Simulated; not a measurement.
**A short convergence ladder for CaCu4As2 (R-3m, 7 atoms in the cell)**

```
CELL_PARAMETERS angstrom
      2.07008     1.19516     7.59123
     -2.07008     1.19516     7.59123
      0.00000    -2.39032     7.59123
ATOMIC_POSITIONS crystal
  Ca 0.00000 0.00000 0.00000
  Cu 0.14454 0.14454 0.14454
  Cu 0.85546 0.85546 0.85546
  Cu 0.56134 0.56134 0.56134
  Cu 0.43866 0.43866 0.43866
  As 0.25217 0.25217 0.25217
  As 0.74783 0.74783 0.74783
```

Base method: LDA (PW92), default PAW files made with PBE (plane waves).

Base settings: basis.ecutwfc = 30.9 Ry; kpoints.mp_grid.grid = 6 6 6; hamiltonian.xc = lda; hamiltonian.pseudopotentials = {kind: paw} (the program's default PAW files); scf.occupations.method = gaussian; scf.occupations.width = 0.0073 Ry.

Core times come from one kind of shared machine, to one figure; runs under 30 s give none.

**Zone-centre phonons against the cutoff**

In this ladder: phonons.method = dfpt.

The mesh stays at the base's, so the ladder's end is converged at best in this setting alone.

Frequencies are those of the unrelaxed cell, without the LO-TO term of polar crystals.

Only quantities that move along the ladder and can be compared are tabulated.

```tsv
basis.ecutwfc	highest zone-centre frequency (cm⁻¹)	lowest optical frequency (cm⁻¹)	core time / last (rough)
15.4 Ry	211.7	35.3	0.4
18.4 Ry	193.9	-2.5	0.5
26.1 Ry	192.1	53.0	0.7
30.9 Ry	191.8	50.8	1
```

Coarsest basis.ecutwfc that holds the lowest optical frequency within 5 cm⁻¹ of the last step, with all finer ones: 26.1 Ry; the step before is off by 53 cm⁻¹.

Coarsest basis.ecutwfc that holds the highest zone-centre frequency within 1 cm⁻¹ of the last step, with all finer ones: 26.1 Ry; the step before is off by 2.2 cm⁻¹.

On the base run: the starting cell comes from a database of computed structures (which also holds hypothetical and non-ambient phases and stackings), without a prior relaxation at this level. Its lattice was rescaled by up to half a per cent. Spin polarisation is off. In the base run, with a pressure of about -8 GPa the cell is away from its equilibrium volume at this level. The run gives no clean gap (levels at the Fermi energy touch, overlap or are partly filled at this smearing), which alone does not show that the compound is a metal.

Keys are those of the program.
